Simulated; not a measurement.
The parent structure is KNbO3 (space group P4mm, No. 99; a = 3.969 Å, c = 4.067 Å). Axes: x, y, z lie along a, b, c of the conventional cell.

Modification: biaxial strain −1.03 %, plane normal [001], relaxed out of plane (Cartesian); in-plane vectors clamped, the third vector and the atoms free.

Levels (PAW): PBEsol (420 eV, no SOC); r2SCAN (500 eV, spin-orbit coupling left out); HSE06 (420 eV, spin-orbit coupling left out).

One geometry, relaxed with PBEsol, under each level:

```json
[
 {"level": "PBEsol", "band gap": "1.62 eV", "lowest conduction level above the VBM at special points": "Γ 1.62 eV; Z 1.72 eV; X 2.62 eV; R 4.34 eV", "pressure": "2.56 GPa"},
 {"level": "r2SCAN", "band gap": "…", "lowest conduction level above the VBM at special points": "…", "pressure": "…"},
 {"level": "HSE06", "band gap": "2.98 eV", "lowest conduction level above the VBM at special points": "Γ 2.98 eV; Z 3.08 eV; X 4.00 eV", "pressure": "–"}
]
```

Question: Give the withheld r2SCAN results.

Answer: 
- r2SCAN, band gap: 2.07 eV
- r2SCAN, lowest conduction level above the VBM at special points: Γ 2.07 eV; Z 2.17 eV; X 3.05 eV; R 4.74 eV
- r2SCAN, pressure: 4.13 GPa

Single points use the geometry relaxed with PBEsol. Their cutoffs differ, which shifts pressures a little. HSE06 gaps are upper bounds (no full band path). Whether these cells are dynamically stable was not tested. This is not the structure that KNbO3 has at room temperature and ambient pressure.
